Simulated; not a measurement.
Substrate model: C(111) 1x1 surface, 12 top atoms, 3 bilayers, bottom bilayer H-capped and fixed, every top atom capped by H; cell 7.5 x 8.7 Å; about 5 Å thick over the host's atoms, 36 atoms held. Computed with PBE-D3(BJ) (plane waves to 420 eV, PAW). k mesh 2 x 1 x 1. The slab states were run without spin polarisation. A thicker slab, a larger cell or a denser mesh can move such energies by a tenth of an eV or more. Energies are static: no zero-point or thermal part. Each state was relaxed from one prepared geometry.

One GaCl3 a cell is brought to C(111):H. Relaxed result near the molecule:

```csv
atom,x (Å),y (Å),z (Å)
H(15),1.257,2.175,7.819
H(47),3.771,2.174,7.815
H(62),2.516,4.354,7.815
H(63),3.773,6.530,7.818
H(79),6.288,2.175,7.819
H(94),5.032,4.351,7.814
Ga(a0),3.776,3.680,10.421
Cl(a1),1.652,3.721,10.543
Cl(a2),4.816,1.827,10.527
Cl(a3),4.890,5.491,10.512
```

**Question.** What is the adsorption energy against the free GaCl3 and the slab before, and how much of it is dispersion?

**Answer.** -0.44 eV (negative: bound); the D3 term gives -0.50 eV of it. Its closest contacts to the rest of the cell: Cl(a2)...H(47) 2.93 Å, Cl(a1)...H(62) 2.93 Å, Cl(a3)...H(94) 2.93 Å.

Here GaCl3 is the monomer.
